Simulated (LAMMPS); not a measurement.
System: a symmetric tilt boundary about [001] in GaAs (zinc blende), boundary plane (310) of one grain on (3-10) of the other.

All values are model results, not measurements: classical force field (static), pair style bop, file GaAs.bop.table (LAMMPS).

| Item | Value |
|---|---|
| boundary energy (lowest found) | 0.992 J/m² |
| excess volume | 0.16 Å |
| Σ | 5 |
| rotation about the axis | 36.87 ° |
| disorientation (full cubic symmetry) | 36.87 ° |
| largest excess energy of an atom | 0.47 eV |
| lattice constant at 0 K | 5.664 Å |
| cost | roughly 6 core-minutes |

Potential: file GaAs.bop.table of the LAMMPS distribution; its header cites Murdick, Zhou, Wadley, Nguyen-Manh, Drautz, and Pettifor, Phys. Rev. B, 73, 045206 (2006).

Caution: in zinc blende a boundary also has a polarity, which the axes of the two grains fix.
